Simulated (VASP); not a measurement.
**KF: energy against strain**

KF (rock salt, Fm-3m, 19.909 Å³/atom and stress up to 0.02 GPa in the relaxed cell, cube axes along x, y and z) under an equal strain ε along x and y, with z held. PBE in VASP (plane waves, PAW), 600 eV, 10×10×10 Γ-centred mesh, Gaussian smearing 0.05 eV; ions are relaxed, or left where forces stay under 0.02 eV/Å, within the symmetry of each cell.

Here s stands for strain and y for E less E0.

```
strain (%)  E less E0 (meV/atom)
----------  --------------------
-1.50                       2.99
-1.00                       1.47
-0.50                       0.48
0.00                        0.00
0.50                       -0.02
1.00                        0.39
1.50                        1.21
3.00                           ?
```

Problem. Fit y against s with a parabola, and predict the withheld value at s = 3.00.

Solution. Least squares gives y = -0.003 - 0.5714·s + 0.9343·s². The slope at zero strain is mostly a basis effect, not real stress: at a fixed cutoff the set of plane waves changes with the cell, so the lowest energy lies slightly off the cell in which the computed stress vanishes. Residuals (row less fit): 0.034, -0.033, -0.036, 0.003, 0.035, 0.030, -0.032; standard error 0.041 (degrees of freedom: 4). Twice the quadratic coefficient over the volume, 2 × 0.9343 meV × 10⁴ × 0.1602 / 19.909 Å³, is the elastic constants 2(C11 + C12) = 150 ± 3 GPa (± standard error of the fit, which holds the terms cut off). At the withheld row, y = -0.003 - 0.5714 × 3.0 + 0.9343 × 3.0² = 6.691 meV/atom. The calculation gives 5.87 meV/atom, 0.821 meV/atom below the prediction (13.9 % of the range of y with this row counted in). The row lies outside the fitted rows, so this is an extrapolation. From the scatter of the fitted rows alone, a prediction at this place has a standard error of 0.156 meV/atom, so the miss is 5.3 times that.

A polynomial of degree 3 through the 12 other runs of the series gives 5.82 there, so most of the miss is curvature that the fit leaves out. Rows are the converged runs of the series near zero and its far end, less any whose ions stayed unrelaxed beside relaxed ones; series whose fitted rows scatter by over a few per cent of the range, as at a crossing or softening among them, aren't shown in this form. Most that stay on the fit to the last digits aren't either.
